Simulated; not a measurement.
Starting structure for a constructed model of the (111) surface of fcc Pd, (√3x√3)R30° surface alloy, Al on one Pd site of the top plane (bottom of the slab: a bare face, its two planes held).

```yaml
crystal:
  lattice:
    - [4.18292, 2.41501, 0.00000]
    - [-4.18292, 2.41501, 0.00000]
    - [0.00000, 0.00000, 27.50000]
  atoms:
    - { symbol: Pd, position: [0.00000, 0.66667, 0.29366] }
    - { symbol: Pd, position: [0.33333, 0.33333, 0.29366] }
    - { symbol: Pd, position: [0.66667, 0.00000, 0.29366] }
    - { symbol: Pd, position: [0.00000, 0.33333, 0.37646] }
    - { symbol: Pd, position: [0.33333, 0.00000, 0.37646] }
    - { symbol: Pd, position: [0.66667, 0.66667, 0.37646] }
    - { symbol: Pd, position: [0.00000, 0.00000, 0.45926] }
    - { symbol: Pd, position: [0.33333, 0.66667, 0.45926] }
    - { symbol: Pd, position: [0.66667, 0.33333, 0.45926] }
    - { symbol: Pd, position: [0.00000, 0.66667, 0.54205] }
    - { symbol: Pd, position: [0.33333, 0.33333, 0.54205] }
    - { symbol: Pd, position: [0.66667, 0.00000, 0.54205] }
    - { symbol: Pd, position: [0.00000, 0.33333, 0.62485] }
    - { symbol: Pd, position: [0.33333, 0.00000, 0.62485] }
    - { symbol: Pd, position: [0.66667, 0.66667, 0.62485] }
    - { symbol: Al, position: [0.00000, 0.00000, 0.70634] }
    - { symbol: Pd, position: [0.33333, 0.66667, 0.70634] }
    - { symbol: Pd, position: [0.66667, 0.33333, 0.70634] }
```

All values below come from PBE (plane waves to 420 eV, PAW).

Set-up: 18 atoms, 11.3 Å thick at the start; mesh 9x9x1; 0.1 eV smearing; dipole correction on; 6 atoms held, the rest relaxed; start symmetry kept, larger cells not searched; no spin, no spin-orbit, no U. Held atoms (counted from 1): 1, 2, 3, 4, 5, 6.

Q: Which atoms move most when this structure relaxes, how far, and what energy is gained?

A: the energy falls by 0.12 eV. It is one candidate, not shown to be the stable structure of the face. Moves over a fifth of the largest (Å, atoms counted from 1):

```
atom    Δx    Δy     Δz
----  ----  ----  -----
Al16  0.00  0.00  -0.20
Pd17  0.00  0.00   0.07
Pd18  0.00  0.00   0.07
```

Path of the relaxation:

| step | E − E_final (eV) | largest force component (eV/Å) |
|---|---|---|
| 1 | 0.117 | 0.806 |
| 2 | 0.006 | 0.187 |
| 3 | 0.000 | 0.045 |
| 4 | 0.000 | 0.008 |
